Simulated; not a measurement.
## Response to strain in hypothetical P2/m NbRu

The reference is NbRu (space group P2/m, No. 10; a hypothetical phase, not in the database extracts checked).

```
CELL_PARAMETERS angstrom
      4.60376     0.00000     0.00000
      0.00000     3.06864     0.00000
     -1.55364     0.00000     6.78432
ATOMIC_POSITIONS crystal
  Nb 0.68981 0.00000 0.32376
  Nb 0.31019 0.00000 0.67624
  Nb 0.00000 0.00000 0.00000
  Ru 0.50000 0.50000 0.00000
  Ru 0.20530 0.50000 0.34804
  Ru 0.79470 0.50000 0.65196
```

Cartesian axes are those of the cell as printed.

Strains are applied to the cell and any free atomic positions relax; under biaxial strain the out-of-plane vector relaxes too.

Computed with PBE, PAW, 420 eV (no spin-orbit coupling).

Notes on the quantities. energy relative to the base: free energy F.

```csv
change,energy relative to the base,volume per atom
base,0 meV/atom,15.97 Å³
"biaxial strain −2.23 %, plane normal [001], relaxed out of plane",–,15.75 Å³
uniaxial strain ε_zz = −1.76 %,+5.0 meV/atom,15.69 Å³
tensor shear ε_yz = +3.82 %,+15 meV/atom,15.95 Å³
tensor shear ε_xz = +2.58 %,+8.7 meV/atom,15.96 Å³
```

Without a gap, meshes like the base's 11×15×7 leave anisotropic stresses uncertain by several tenths of a GPa, and small strain energies with them. No phonon test of stability was made. All final runs are without spin polarisation. An odd electron count without spin: NbRu.
